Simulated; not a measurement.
Consider KCl in the rock salt structure (space group Fm-3m, No. 225).

```xyz
2
Lattice="0.0000 3.1907 3.1907 3.1907 0.0000 3.1907 3.1907 3.1907 0.0000" Properties=species:S:1:pos:R:3 pbc="T T T"
K      0.0000     0.0000     0.0000
Cl     3.1907     3.1907     3.1907
```

Cartesian axes are those of the cell as printed.

The values are results of PBE, scalar-relativistic without spin-orbit coupling, not measurements.

Before the change:

| Property | Value |
|---|---|
| Pressure | 0.00 GPa |
| Valley order | Γ 5.05 eV |

Modification: the cell is compressed by 0.50 % along z with no lateral relaxation; the atoms relax in the strained cell.

Task: Estimate the effect on the pressure and valley order.

Result: The pressure (mean of the normal stresses, compression positive) goes from zero to 0.09 GPa; the valley order (the lowest conduction-band minima on the path, energy above the VBM, named in the base's zone) becomes Γ 5.06 eV; X along [001] 6.55 eV; X along [100] 6.55 eV (base: Γ 5.05 eV).

The levels and masses belong to the bands next to the band gap. Whether these cells are dynamically stable was not tested.
